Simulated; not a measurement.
Σ33 (118) [1-10] symmetric tilt, annealed from start 1, in Al (fcc)

Prepared with Mendelev's EAM (Al_mm.eam.fs) run with LAMMPS: 40 ps at 600 K, cooling over 40 ps and minimisation with the cell free along the normal, at the potential's lattice parameter; then scaled to the PBE one. Geometry as solved with PBE, support functions at accuracy medium on the grid of 420 eV in the unnamed code.

```xyz
624
Lattice="23.22 0.00 0.00 0.00 17.15 0.00 0.00 0.00 26.52" Properties=species:S:1:pos:R:3 pbc="T T T"
Al     9.38     2.16    26.62
Al     7.13     0.73     1.00
Al     4.17     0.73     1.29
Al     1.31     0.73     1.42
Al    20.13    16.45     0.61
Al    16.69    16.45     1.22
Al    13.92    16.45     1.61
Al    11.34     0.73     1.65
Al     8.85    16.45     2.78
Al     5.94    16.45     3.11
Al     3.04    16.45     3.39
Al     0.29    16.45     3.81
Al    21.87     0.73     2.07
Al    18.73     0.73     2.67
Al    15.86     0.73     3.43
Al    13.12     0.73     3.90
Al    10.47     0.73     4.49
Al     7.66     0.73     4.94
Al     4.81     0.73     5.24
Al     1.98     0.73     5.61
Al    20.59    16.45     4.28
Al    17.74    16.45     5.01
Al    14.92    16.45     5.69
Al    12.19    16.45     6.24
Al     9.38    16.45     6.79
Al     6.56    16.45     7.13
Al     3.71    16.45     7.40
Al     0.85    16.45     7.80
Al    22.35     0.73     6.01
Al    19.56     0.73     6.62
Al    16.73     0.73     7.33
Al    13.95     0.73     8.02
Al    11.21     0.73     8.49
Al     8.24     0.73     9.04
Al     5.40     0.73     9.26
Al     2.53     0.73     9.53
Al    23.13     0.73    10.19
Al    21.36    16.45     8.32
Al    18.55    16.45     8.92
Al    15.70    16.45     9.70
Al    13.04    16.45    10.45
Al    10.18    16.45    10.61
Al     6.84    16.45    11.26
Al     4.00    16.45    11.31
Al     1.84     0.73    12.44
Al    20.42     0.73    10.54
Al    17.50     0.73    11.17
Al    14.82     3.59    12.52
Al    11.83     0.73    12.57
Al     8.89     0.73    12.54
Al     7.24     2.16    14.26
Al     4.99     3.59    13.36
Al    22.48    16.45    12.55
Al    19.47    16.45    12.65
Al    17.45     0.73    13.87
Al     9.38     5.02    26.62
Al     7.13     3.59     1.00
Al     4.17     3.59     1.29
Al     1.31     3.59     1.42
Al    20.14     2.16     0.61
Al    16.69     2.16     1.22
Al    13.92     2.16     1.61
Al    11.34     3.59     1.65
Al     8.85     2.16     2.78
Al     5.94     2.16     3.11
Al     3.04     2.16     3.39
Al     0.29     2.16     3.81
Al    21.87     3.59     2.08
Al    18.72     3.59     2.67
Al    15.86     3.59     3.43
Al    13.12     3.59     3.90
Al    10.47     3.59     4.49
Al     7.66     3.59     4.94
Al     4.81     3.59     5.24
Al     1.98     3.59     5.61
Al    20.59     2.16     4.28
Al    17.74     2.16     5.01
Al    14.92     2.16     5.69
Al    12.19     2.16     6.23
Al     9.38     2.16     6.79
Al     6.56     2.16     7.13
Al     3.71     2.16     7.40
Al     0.85     2.16     7.80
Al    22.35     3.59     6.01
Al    19.56     3.59     6.62
Al    16.73     3.59     7.33
Al    13.95     3.59     8.02
Al    11.21     3.59     8.49
Al     8.24     3.59     9.04
Al     5.40     3.59     9.26
Al     2.53     3.59     9.53
Al    23.13     3.59    10.19
Al    21.36     2.16     8.32
Al    18.55     2.16     8.92
Al    15.70     2.16     9.70
Al    13.04     2.16    10.45
Al    10.18     2.16    10.61
Al     6.84     2.16    11.26
Al     4.00     2.16    11.31
Al     1.84     3.59    12.44
Al    20.42     3.59    10.54
Al    17.50     3.59    11.17
Al    14.82     6.45    12.52
Al    11.83     3.59    12.57
Al     8.88     3.59    12.54
Al     7.24     5.02    14.26
Al     4.99     6.45    13.37
Al    22.48     2.16    12.55
Al    19.47     2.16    12.65
Al    17.45     3.59    13.87
Al     9.38     7.88    26.62
Al     7.13     6.45     1.00
Al     4.17     6.45     1.29
Al     1.31     6.45     1.42
Al    20.14     5.02     0.61
Al    16.69     5.02     1.22
Al    13.92     5.02     1.61
Al    11.34     6.45     1.65
Al     8.85     5.02     2.78
Al     5.94     5.02     3.11
Al     3.04     5.02     3.39
Al     0.29     5.02     3.81
Al    21.87     6.45     2.08
Al    18.72     6.45     2.67
Al    15.86     6.45     3.43
Al    13.12     6.45     3.90
Al    10.47     6.45     4.49
Al     7.66     6.45     4.94
Al     4.81     6.45     5.24
Al     1.98     6.45     5.61
Al    20.59     5.02     4.29
Al    17.74     5.02     5.01
Al    14.92     5.02     5.69
Al    12.19     5.02     6.23
Al     9.38     5.02     6.79
Al     6.56     5.02     7.13
Al     3.71     5.02     7.40
Al     0.85     5.02     7.80
Al    22.35     6.45     6.01
Al    19.56     6.45     6.62
Al    16.73     6.45     7.33
Al    13.95     6.45     8.02
Al    11.21     6.45     8.49
Al     8.24     6.45     9.05
Al     5.40     6.45     9.26
Al     2.53     6.45     9.53
Al    23.13     6.45    10.19
Al    21.36     5.02     8.32
Al    18.55     5.02     8.92
Al    15.70     5.02     9.70
Al    13.04     5.02    10.45
Al    10.18     5.02    10.61
Al     6.84     5.02    11.26
Al     4.00     5.02    11.31
Al     1.83     6.45    12.44
Al    20.42     6.45    10.54
Al    17.51     6.45    11.17
Al    14.82     9.31    12.52
Al    11.83     6.45    12.57
Al     8.89     6.45    12.54
Al     7.24     7.88    14.26
Al     4.99     9.31    13.36
Al    22.48     5.02    12.55
Al    19.48     5.02    12.65
Al    17.45     6.45    13.87
Al     9.38    10.73    26.62
Al     7.13     9.31     1.00
Al     4.17     9.30     1.29
Al     1.31     9.30     1.42
Al    20.13     7.88     0.61
Al    16.69     7.88     1.22
Al    13.92     7.88     1.61
Al    11.34     9.31     1.65
Al     8.85     7.88     2.78
Al     5.94     7.88     3.11
Al     3.04     7.88     3.39
Al     0.29     7.88     3.81
Al    21.87     9.30     2.07
Al    18.72     9.30     2.67
Al    15.86     9.31     3.43
Al    13.12     9.31     3.90
Al    10.47     9.31     4.49
Al     7.66     9.31     4.94
Al     4.81     9.31     5.24
Al     1.98     9.31     5.61
Al    20.59     7.88     4.29
Al    17.74     7.88     5.01
Al    14.92     7.88     5.69
Al    12.19     7.88     6.24
Al     9.38     7.88     6.79
Al     6.56     7.88     7.13
Al     3.71     7.88     7.40
Al     0.85     7.88     7.80
Al    22.35     9.31     6.01
Al    19.56     9.31     6.62
Al    16.73     9.31     7.33
Al    13.95     9.31     8.02
Al    11.21     9.31     8.49
Al     8.24     9.31     9.05
Al     5.40     9.31     9.26
Al     2.53     9.31     9.53
Al    23.13     9.31    10.19
Al    21.36     7.88     8.32
Al    18.55     7.88     8.92
Al    15.70     7.88     9.70
Al    13.04     7.88    10.45
Al    10.18     7.88    10.61
Al     6.84     7.88    11.26
Al     4.00     7.88    11.31
Al     1.84     9.31    12.44
Al    20.42     9.31    10.54
Al    17.50     9.31    11.17
Al    14.82    12.16    12.52
Al    11.83     9.31    12.57
Al     8.88     9.31    12.54
Al     7.24    10.73    14.26
Al     4.99    12.16    13.37
Al    22.48     7.88    12.55
Al    19.47     7.88    12.65
Al    17.45     9.31    13.87
Al     9.38    13.59    26.62
Al     7.13    12.16     1.00
Al     4.17    12.16     1.29
Al     1.31    12.16     1.42
Al    20.13    10.73     0.61
Al    16.69    10.73     1.22
Al    13.92    10.73     1.62
Al    11.34    12.16     1.65
Al     8.85    10.73     2.78
Al     5.94    10.73     3.11
Al     3.04    10.73     3.39
Al     0.29    10.73     3.81
Al    21.87    12.16     2.08
Al    18.72    12.16     2.68
Al    15.86    12.16     3.43
Al    13.12    12.16     3.90
Al    10.47    12.16     4.49
Al     7.66    12.16     4.94
Al     4.81    12.16     5.24
Al     1.98    12.16     5.61
Al    20.59    10.73     4.28
Al    17.74    10.73     5.01
Al    14.92    10.73     5.69
Al    12.19    10.73     6.24
Al     9.38    10.73     6.79
Al     6.56    10.73     7.13
Al     3.71    10.73     7.40
Al     0.85    10.73     7.80
Al    22.35    12.16     6.01
Al    19.56    12.16     6.62
Al    16.73    12.16     7.33
Al    13.95    12.16     8.02
Al    11.22    12.16     8.49
Al     8.24    12.16     9.05
Al     5.40    12.16     9.26
Al     2.53    12.16     9.53
Al    23.13    12.16    10.19
Al    21.36    10.73     8.32
Al    18.55    10.73     8.92
Al    15.70    10.73     9.70
Al    13.04    10.73    10.45
Al    10.18    10.73    10.61
Al     6.85    10.73    11.26
Al     4.00    10.74    11.31
Al     1.84    12.16    12.44
Al    20.42    12.16    10.54
Al    17.50    12.16    11.17
Al    14.82    15.02    12.52
Al    11.83    12.16    12.57
Al     8.89    12.16    12.54
Al     7.24    13.59    14.26
Al     4.99    15.02    13.37
Al    22.48    10.73    12.55
Al    19.48    10.73    12.65
Al    17.45    12.16    13.87
Al     9.38    16.45    26.62
Al     7.13    15.02     1.00
Al     4.17    15.02     1.29
Al     1.31    15.02     1.42
Al    20.13    13.59     0.61
Al    16.69    13.59     1.22
Al    13.92    13.59     1.61
Al    11.34    15.02     1.65
Al     8.85    13.59     2.78
Al     5.94    13.59     3.11
Al     3.04    13.59     3.39
Al     0.29    13.59     3.81
Al    21.87    15.02     2.08
Al    18.72    15.02     2.68
Al    15.86    15.02     3.43
Al    13.12    15.02     3.90
Al    10.47    15.02     4.49
Al     7.66    15.02     4.94
Al     4.81    15.02     5.24
Al     1.98    15.02     5.61
Al    20.59    13.59     4.28
Al    17.74    13.59     5.01
Al    14.92    13.59     5.69
Al    12.19    13.59     6.24
Al     9.38    13.59     6.79
Al     6.56    13.59     7.13
Al     3.71    13.59     7.40
Al     0.85    13.59     7.80
Al    22.35    15.02     6.01
Al    19.56    15.02     6.62
Al    16.73    15.02     7.33
Al    13.95    15.02     8.02
Al    11.21    15.02     8.49
Al     8.24    15.02     9.04
Al     5.40    15.02     9.26
Al     2.53    15.02     9.53
Al    23.13    15.02    10.19
Al    21.36    13.59     8.32
Al    18.55    13.59     8.92
Al    15.70    13.59     9.70
Al    13.04    13.59    10.44
Al    10.18    13.59    10.61
Al     6.84    13.59    11.26
Al     4.00    13.59    11.31
Al     1.84    15.02    12.44
Al    20.42    15.02    10.54
Al    17.50    15.02    11.17
Al    14.82     0.73    12.51
Al    11.83    15.02    12.57
Al     8.89    15.02    12.54
Al     7.24    16.45    14.26
Al     4.99     0.73    13.36
Al    22.48    13.59    12.55
Al    19.47    13.59    12.65
Al    17.45    15.02    13.87
Al     5.48     2.16    25.80
Al     2.54     2.16    25.83
Al    18.11     0.73    25.91
Al    15.10     0.73    25.81
Al    12.53     2.16    25.70
Al    10.37     0.73    24.57
Al     7.52     0.73    24.52
Al     4.19     0.73    23.87
Al     1.33     0.73    23.70
Al    22.77    16.45    25.78
Al    20.08     2.16    24.43
Al    17.17     2.16    23.80
Al    14.46     2.16    23.44
Al    11.84     2.16    22.79
Al     8.97     2.16    22.52
Al     6.13     2.16    22.30
Al     3.16     2.16    21.75
Al    21.89     0.73    22.96
Al    19.03     0.73    22.18
Al    16.22     0.73    21.58
Al    13.52     0.73    21.06
Al    10.66     0.73    20.66
Al     7.81     0.73    20.38
Al     4.99     0.73    20.04
Al     2.18     0.73    19.49
Al     0.42     2.16    21.28
Al    20.86     2.16    20.58
Al    18.02     2.16    19.88
Al    15.24     2.16    19.27
Al    12.39     2.16    18.87
Al     9.56     2.16    18.50
Al     6.71     2.16    18.20
Al     3.90     2.16    17.75
Al     1.25     2.16    17.16
Al    22.67     0.73    18.95
Al    19.84     0.73    18.26
Al    17.00     0.73    17.54
Al    14.08     0.73    17.07
Al    11.33     0.73    16.65
Al     8.43     0.73    16.37
Al     5.52     0.73    16.03
Al     3.03     2.16    14.91
Al    21.73     2.16    16.69
Al    18.86     2.16    15.93
Al    15.72     2.16    15.33
Al    13.06     2.16    14.67
Al    10.20     2.16    14.55
Al     0.45     0.73    14.87
Al    20.89     0.73    14.48
Al     5.48     5.02    25.80
Al     2.54     5.02    25.83
Al    18.11     3.59    25.91
Al    15.10     3.59    25.81
Al    12.53     5.02    25.70
Al    10.37     3.59    24.57
Al     7.52     3.59    24.52
Al     4.19     3.59    23.87
Al     1.33     3.59    23.70
Al    22.77     2.16    25.78
Al    20.08     5.02    24.43
Al    17.17     5.02    23.80
Al    14.46     5.02    23.45
Al    11.84     5.02    22.79
Al     8.97     5.02    22.52
Al     6.13     5.02    22.30
Al     3.16     5.02    21.75
Al    21.89     3.59    22.96
Al    19.03     3.59    22.18
Al    16.22     3.59    21.58
Al    13.52     3.59    21.06
Al    10.66     3.59    20.66
Al     7.81     3.59    20.38
Al     4.99     3.59    20.04
Al     2.18     3.59    19.49
Al     0.42     5.02    21.28
Al    20.86     5.02    20.58
Al    18.02     5.02    19.88
Al    15.24     5.02    19.27
Al    12.39     5.02    18.87
Al     9.56     5.02    18.50
Al     6.71     5.02    18.20
Al     3.90     5.02    17.75
Al     1.25     5.02    17.16
Al    22.67     3.59    18.95
Al    19.84     3.59    18.26
Al    17.00     3.59    17.54
Al    14.08     3.59    17.07
Al    11.33     3.59    16.65
Al     8.43     3.59    16.37
Al     5.52     3.59    16.03
Al     3.03     5.02    14.91
Al    21.73     5.02    16.69
Al    18.86     5.02    15.93
Al    15.71     5.02    15.33
Al    13.06     5.02    14.67
Al    10.20     5.02    14.55
Al     0.45     3.59    14.87
Al    20.89     3.59    14.48
Al     5.49     7.88    25.80
Al     2.54     7.88    25.83
Al    18.11     6.45    25.91
Al    15.10     6.45    25.81
Al    12.53     7.88    25.70
Al    10.37     6.45    24.57
Al     7.52     6.45    24.52
Al     4.19     6.45    23.87
Al     1.33     6.45    23.70
Al    22.77     5.02    25.78
Al    20.08     7.88    24.43
Al    17.17     7.88    23.80
Al    14.46     7.88    23.44
Al    11.84     7.88    22.79
Al     8.97     7.88    22.52
Al     6.13     7.88    22.30
Al     3.16     7.88    21.75
Al    21.89     6.45    22.96
Al    19.03     6.45    22.18
Al    16.22     6.45    21.58
Al    13.52     6.45    21.06
Al    10.66     6.45    20.66
Al     7.81     6.45    20.38
Al     4.99     6.45    20.04
Al     2.18     6.45    19.49
Al     0.42     7.88    21.28
Al    20.86     7.88    20.58
Al    18.02     7.88    19.88
Al    15.24     7.88    19.27
Al    12.39     7.88    18.87
Al     9.56     7.88    18.50
Al     6.71     7.88    18.20
Al     3.90     7.88    17.75
Al     1.25     7.88    17.16
Al    22.67     6.45    18.95
Al    19.84     6.45    18.26
Al    17.00     6.45    17.54
Al    14.08     6.45    17.07
Al    11.33     6.45    16.65
Al     8.43     6.45    16.37
Al     5.52     6.45    16.03
Al     3.03     7.88    14.91
Al    21.73     7.88    16.69
Al    18.86     7.88    15.93
Al    15.72     7.88    15.33
Al    13.06     7.88    14.68
Al    10.20     7.88    14.55
Al     0.45     6.45    14.87
Al    20.89     6.45    14.48
Al     5.49    10.73    25.80
Al     2.54    10.73    25.83
Al    18.11     9.31    25.91
Al    15.10     9.31    25.81
Al    12.53    10.73    25.70
Al    10.37     9.31    24.57
Al     7.53     9.31    24.52
Al     4.19     9.31    23.87
Al     1.33     9.30    23.70
Al    22.77     7.88    25.78
Al    20.08    10.73    24.43
Al    17.17    10.73    23.80
Al    14.46    10.73    23.44
Al    11.84    10.73    22.79
Al     8.97    10.73    22.52
Al     6.13    10.73    22.30
Al     3.16    10.73    21.75
Al    21.89     9.31    22.96
Al    19.03     9.31    22.18
Al    16.22     9.31    21.58
Al    13.52     9.31    21.06
Al    10.66     9.31    20.66
Al     7.81     9.31    20.38
Al     4.99     9.31    20.04
Al     2.18     9.31    19.49
Al     0.42    10.73    21.28
Al    20.86    10.73    20.58
Al    18.02    10.73    19.88
Al    15.24    10.73    19.27
Al    12.39    10.73    18.87
Al     9.56    10.73    18.50
Al     6.71    10.73    18.20
Al     3.90    10.73    17.75
Al     1.25    10.73    17.16
Al    22.67     9.31    18.95
Al    19.84     9.31    18.26
Al    17.00     9.31    17.54
Al    14.08     9.31    17.07
Al    11.33     9.31    16.65
Al     8.43     9.30    16.37
Al     5.52     9.31    16.03
Al     3.03    10.73    14.91
Al    21.73    10.73    16.69
Al    18.86    10.73    15.93
Al    15.71    10.73    15.33
Al    13.06    10.73    14.68
Al    10.20    10.73    14.55
Al     0.44     9.30    14.87
Al    20.89     9.31    14.48
Al     5.49    13.59    25.80
Al     2.54    13.59    25.83
Al    18.11    12.16    25.91
Al    15.10    12.16    25.81
Al    12.53    13.59    25.70
Al    10.37    12.16    24.57
Al     7.52    12.16    24.52
Al     4.19    12.16    23.87
Al     1.32    12.16    23.71
Al    22.77    10.73    25.78
Al    20.08    13.59    24.43
Al    17.17    13.59    23.80
Al    14.45    13.59    23.44
Al    11.84    13.59    22.79
Al     8.97    13.59    22.52
Al     6.13    13.59    22.30
Al     3.16    13.59    21.75
Al    21.89    12.16    22.96
Al    19.03    12.16    22.18
Al    16.22    12.16    21.58
Al    13.52    12.16    21.06
Al    10.66    12.16    20.66
Al     7.81    12.16    20.38
Al     4.99    12.16    20.04
Al     2.18    12.16    19.49
Al     0.42    13.59    21.28
Al    20.86    13.59    20.58
Al    18.02    13.59    19.88
Al    15.24    13.59    19.27
Al    12.39    13.59    18.87
Al     9.56    13.59    18.50
Al     6.71    13.59    18.20
Al     3.90    13.59    17.75
Al     1.25    13.59    17.16
Al    22.67    12.16    18.95
Al    19.84    12.16    18.26
Al    17.00    12.16    17.54
Al    14.08    12.16    17.07
Al    11.33    12.16    16.65
Al     8.43    12.16    16.37
Al     5.52    12.16    16.03
Al     3.03    13.59    14.91
Al    21.73    13.59    16.69
Al    18.86    13.59    15.93
Al    15.72    13.59    15.33
Al    13.06    13.59    14.68
Al    10.20    13.59    14.55
Al     0.45    12.16    14.87
Al    20.89    12.16    14.48
Al     5.48    16.45    25.80
Al     2.54    16.45    25.83
Al    18.11    15.02    25.91
Al    15.10    15.02    25.81
Al    12.53    16.45    25.70
Al    10.37    15.02    24.57
Al     7.52    15.02    24.52
Al     4.19    15.02    23.87
Al     1.33    15.02    23.70
Al    22.77    13.59    25.78
Al    20.08    16.45    24.43
Al    17.17    16.45    23.80
Al    14.46    16.45    23.45
Al    11.84    16.45    22.79
Al     8.97    16.45    22.52
Al     6.13    16.45    22.30
Al     3.16    16.45    21.75
Al    21.89    15.02    22.96
Al    19.03    15.02    22.18
Al    16.22    15.02    21.58
Al    13.52    15.02    21.06
Al    10.66    15.02    20.66
Al     7.81    15.02    20.38
Al     4.99    15.02    20.04
Al     2.18    15.02    19.49
Al     0.42    16.45    21.28
Al    20.86    16.45    20.58
Al    18.02    16.45    19.88
Al    15.24    16.45    19.27
Al    12.39    16.45    18.87
Al     9.56    16.45    18.50
Al     6.71    16.45    18.20
Al     3.90    16.45    17.75
Al     1.25    16.45    17.16
Al    22.67    15.02    18.95
Al    19.84    15.02    18.26
Al    17.00    15.02    17.54
Al    14.08    15.02    17.07
Al    11.33    15.02    16.65
Al     8.43    15.02    16.37
Al     5.52    15.02    16.03
Al     3.03    16.45    14.91
Al    21.73    16.45    16.69
Al    18.86    16.45    15.93
Al    15.72    16.45    15.34
Al    13.07    16.45    14.67
Al    10.20    16.45    14.55
Al     0.45    15.02    14.87
Al    20.89    15.02    14.48
```
